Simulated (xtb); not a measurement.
xtb 6.7.1, GFN2-xTB: W(NtBu)(S)(OMe)(NH2) (C[O][W]([NH2])(=[S])=[N]C(C)(C)C), 24 atoms. The geometry is a generated start, not checked to be a minimum at this level.

```yaml
run_flags: --grad
method: GFN2-xTB
"--acc": 1 (default)
"--etemp (K)": 300 (default)
basis_functions: 66
valence_electrons: 62
```

```xyz
24

W      0.1942    -0.5788     1.6570
N     -0.3237     0.0893     0.0938
C     -0.3629     0.9637    -1.0231
C     -1.7389     1.6511    -1.0771
C      0.7400     2.0200    -0.8125
C     -0.1066     0.1833    -2.3241
H     -1.7611     2.4027    -1.8619
H     -2.5156     0.9136    -1.2670
H     -1.9344     2.1236    -0.1151
H      0.7731     2.7223    -1.6411
H      0.5454     2.5554     0.1173
H      1.7036     1.5180    -0.7186
H     -0.1141     0.8543    -3.1790
H      0.8619    -0.3101    -2.2651
H     -0.8750    -0.5747    -2.4614
S      1.6497     0.7989     2.5571
O      1.0338    -2.2268     1.5470
C      1.6983    -3.3109     0.9868
H      1.6080    -3.2885    -0.1113
H      2.7633    -3.2753     1.2592
H      1.2714    -4.2530     1.3614
N     -1.4095    -0.4027     2.8270
H     -2.3843    -0.1948     2.6011
H     -1.3166    -0.3806     3.8495
```

Charge 0 and multiplicity 1 are set for this test and not shown to be the ground state.

One run each on 1 thread. Values of broydamp tried: 0.02, 0.05, 0.1, 0.2, 0.4 (default), 0.6, 0.8, 1.

**Question.** Which value of broydamp needs the fewest SCC iterations, and what happens away from it?

**Answer.** Fewest SCC iterations, within one of each other: 0.1 with 23, 0.2 with 24. The count rises to 35 at 0.02. All converge to one solution.

```
broydamp       SCC iterations            end
-------------  --------------  -------------
0.02                       35  same solution
0.05                       29  same solution
0.1                        23  same solution
0.2                        24  same solution
0.4 (default)              27  same solution
0.6                        27  same solution
0.8                        27  same solution
1                          28  same solution
```
